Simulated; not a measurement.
## Step by step: formation energy of SiC4 (Pn-3m) from the elements

Subject: the formation energy of SiC4 (Pn-3m) from the elements. Reaction: Si (diamond) + 4 C (graphite) → SiC4 (Pn-3m). Negative: the products are lower in energy. The value is per atom of the solid.

SiC4 (Pn-3m), 10 atoms in the cell; this is a structure built by hand that this text hasn't matched to a measured one. Conventional cell: a = b = c = 5.6095 Å, α = β = γ = 90.00°.

The program with PAW potentials; structures come from PBE+D3(BJ) relaxations, nuclei static, no net charge. The program runs with its PAW set soft_1. Other levels take these structures. The lattices are those relaxed with PBE+D3(BJ), so at other levels the solids can be strained. A dispersion term (D3(BJ), or D4 for r2SCAN) was computed beside these levels and is taken off wherever the name lacks it. Space groups of crystals are read within 0.01 Å.

Total energies of the cells in eV, at zero smearing width. They compare only within one column; the weights balance every element.

| cell | atoms | weight | PBE |
|---|---|---|---|
| SiC4 (Pn-3m) | 10 | +1 | -3270.90744 |
| Si (diamond) | 2 | −1 | -1271.61463 |
| C (graphite) | 4 | −2 | -1003.71747 |

PBE: (-3270.90744) − (-1271.61463) − 2 × (-1003.71747) = 8.142 eV; dividing by 10 atoms gives 0.81 eV/atom.

What follows from the PBE value: A formula unit of SiC4 has 5 atoms, so it forms with 0.8142 × 5 = 4.071 eV, or 392.8 kJ/mol at 96.485 kJ/mol per eV.
